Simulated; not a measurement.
Start from Cs$_{2}$AgBiBr$_{6}$ (space group Fm-3m, No. 225; a = 11.479 Å). Axes: x, y, z lie along the cube axes.

Computed with PBE, no spin-orbit coupling.

For the base:

The band gap is 1.33 eV and the pressure comes out as -0.01 GPa.

One thing is altered: biaxial strain +1.25 %, plane normal [111], relaxed out of plane (Cartesian); in-plane vectors clamped, the third vector and the atoms free.

Question: Estimate the effect on the band gap, out-of-plane strain and pressure.

Answer: The band gap drops by 0.011 eV to 1.31 eV; the out-of-plane strain comes out as -1.39 %; the pressure (mean of the normal stresses, compression positive) falls by 0.21 GPa, from -0.01 GPa to -0.22 GPa.

With Bi present, leaving out spin-orbit coupling can change the band edges. Whether these cells are dynamically stable was not tested.
